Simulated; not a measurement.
A 64-atom cell of Te on the Cd site (broken-bond start) in zinc-blende CdTe, charge +1, off equilibrium (a step of a relaxation). Level of theory: PBE, PAW (plane waves to 420 eV). 2×2×2 shifted k-points, spin-polarised from a moment of 1 μB. The relaxation began from the geometry relaxed at the charge before, with small random moves. Other starts of this defect can end lower.

```
64
Lattice="13.240 0.000 0.000 0.000 0.000 -13.240 0.000 13.240 0.000" Properties=species:S:1:pos:R:3 pbc="T T T"
Te    -0.498     0.492     0.490
Cd     0.115     3.362    -3.400
Cd     3.402     3.357    -0.111
Cd     3.273    -0.093    -3.273
Te     1.659     4.983    -1.657
Te     1.679     1.612    -4.967
Te     4.975     1.610    -1.685
Te     4.978     4.949    -4.983
Cd    -0.012     6.626     0.006
Cd     0.093     9.965    -3.268
Cd     3.273     9.967    -0.091
Cd     3.335     6.599    -3.333
Te     1.530    11.702    -1.534
Te     1.681     8.292    -4.949
Te     4.947     8.291    -1.684
Te     4.944    11.558    -4.952
Cd    -0.011     0.006    -6.613
Cd    -0.021     3.406    -9.836
Cd     3.311     3.302    -6.611
Cd     3.396    -0.107    -9.886
Te     1.680     5.012    -8.229
Te     1.813     1.796   -11.450
Te     4.964     1.661    -8.284
Te     4.962     4.958   -11.579
Cd    -0.022     6.651    -6.591
Cd     0.103     9.844    -9.890
Cd     3.330     9.908    -6.643
Cd     3.312     6.627    -9.942
Te     1.653    11.580    -8.267
Te     1.681     8.274   -11.632
Te     4.976     8.256    -8.291
Te     4.967    11.555   -11.627
Cd     6.616     0.007     0.010
Cd     6.612     3.301    -3.311
Cd     9.828     3.413     0.030
Cd     9.881    -0.115    -3.400
Te     8.224     5.019    -1.677
Te     8.281     1.656    -4.965
Te    11.452     1.798    -1.814
Te    11.581     4.959    -4.966
Cd     6.586     6.653     0.024
Cd     6.636     9.908    -3.334
Cd     9.887     9.843    -0.111
Cd     9.939     6.629    -3.313
Te     8.254    11.578    -1.662
Te     8.289     8.259    -4.976
Te    11.629     8.273    -1.689
Te    11.628    11.551    -4.963
Cd     6.588     0.021    -6.591
Cd     6.625     3.317    -9.927
Cd     9.929     3.311    -6.628
Cd     9.834     0.021    -9.837
Te     8.282     4.958    -8.281
Te     8.274     1.656   -11.578
Te    11.587     1.648    -8.280
Te    11.580     4.965   -11.582
Cd     6.627     6.611    -6.628
Cd     6.613     9.928    -9.939
Cd     9.938     9.927    -6.611
Cd     9.925     6.616    -9.924
Te     8.230    11.569    -8.227
Te     8.279     8.272   -11.581
Te    11.582     8.280    -8.277
Te    11.443    11.424   -11.441
```

Which atoms (counted from 1) feel the largest forces, and how much energy is released by the end of this relaxation?


| atom | Fx | Fy | Fz | size (eV/Å) |
|---|---|---|---|---|
| Te1 | 0.21 | -0.18 | -0.18 | 0.33 |
| Te39 | -0.12 | 0.08 | 0.03 | 0.15 |
| Te64 | -0.10 | 0.02 | 0.05 | 0.11 |
| Te22 | -0.03 | 0.08 | 0.07 | 0.11 |
| Cd35 | 0.04 | -0.06 | -0.08 | 0.11 |
Relaxation lowers the energy by 0.074 eV.
